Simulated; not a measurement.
Consider HfO2 in the fluorite structure (space group Fm-3m, No. 225; a = 5.0976 Å). Axes: x, y, z lie along the cube axes.

Modification: biaxial strain +0.34 %, plane normal [001], relaxed out of plane (Cartesian); in-plane vectors clamped, the third vector and the atoms free.

Levels (PAW): PBE (420 eV, without spin-orbit coupling); r2SCAN (500 eV, scalar-relativistic without spin-orbit coupling); HSE06 (420 eV, no spin-orbit coupling); PBE+SOC (420 eV, with spin-orbit coupling).

One geometry, relaxed with PBE, under each level:

```tsv
level	band gap	lowest conduction level above the VBM at special points	electron mass	hole mass	pressure
PBE	3.70 eV	M 3.70 eV; X 3.70 eV; Γ 3.78 eV; S 4.20 eV	1.2 mₑ along k, 0.75 mₑ across (at M)	–	-1.36 GPa
r2SCAN	4.19 eV	M 4.19 eV; X 4.19 eV; Γ 4.29 eV; S 4.67 eV	1.2 mₑ along k, 0.78 mₑ across (at M)	0.29 mₑ along k, 2.9 mₑ across (at M)	-7.33 GPa
HSE06	5.29 eV	M 5.29 eV; X 5.29 eV; Γ 5.44 eV	–	–	–
PBE+SOC	3.70 eV	M 3.70 eV; X 3.70 eV; Γ 3.78 eV; S 4.20 eV	1.2 mₑ along k, 0.76 mₑ across (at M)	–	-1.57 GPa
```

Single points use the geometry relaxed with PBE. Their cutoffs differ, which shifts pressures a little. The hybrid gap comes from the SCF mesh plus the semilocal run's edge points and a few special points and is an upper bound. Differences between runs with and without spin-orbit coupling are approximate. Here spin-orbit coupling leaves the PBE gap and the listed conduction levels unchanged to 0.01 eV. Masses are band curvatures over ±0.01 Å⁻¹ around the edge. Along k means along the line from Γ to the band edge. Whether these cells are dynamically stable was not tested. This is not the structure that HfO2 has at room temperature and ambient pressure. Labels are those of the standard path for the strained cell's space group, I4/mmm (No. 139), not for Fm-3m.
